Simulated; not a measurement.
# Carrier properties of AlP under load (space group Imm2)

```
CELL_PARAMETERS angstrom
     -0.02223     2.71435     2.75646
      2.71435    -0.02223     2.75646
      2.69211     2.69211     0.00000
ATOMIC_POSITIONS crystal
  Al 0.00126 0.00126 0.99874
  P  0.74874 0.74874 0.75126
```

Calculation: PBEsol with spin-orbit coupling, rigid bands (plane waves, PAW). Condition of this run: uniaxial stress along [110] of 2 GPa (compression positive) (the target of the relaxation). How the cell was made: cell and atoms relaxed with PBEsol, then loaded as said.

The band gap comes out as 1.31 eV. The electron conductivity mass (300 K, dilute) comes out as 0.38 (x), 0.38 (y), 0.27 (z) mₑ. The hole conductivity mass (300 K, dilute) is 0.42 (x), 0.42 (y), 0.68 (z) mₑ (from the diagonal of the conductivity tensor in the cubic axes; its xy term is nearly as large as xx, so holes are far lighter along the loaded [110] than along [1-10]) and the effective density of states N_c (300 K) is 1.2e19 cm⁻³. The effective density of states N_v (300 K) comes out as 2.1e19 cm⁻³ and the density-of-states mass, electrons is 0.60 mₑ. The density-of-states mass, holes is 0.90 mₑ and the Seebeck coefficient, n-type 1e19 cm⁻³, 300 K is -244 μV/K. The best n-type power factor at 300 K for τ = 10 fs (best axis; densities from 1e16 to 1e21 cm⁻³ tried, whether or not they can be reached) is 7.4 μW/(cm·K²) at 1e20 cm⁻³ and the Seebeck coefficient, p-type 1e19 cm⁻³, 300 K comes out as 317 μV/K.

Rigid bands; masses and Seebeck coefficients take one relaxation time τ for all states and one kind of carrier; polarons and phonon drag are left out.
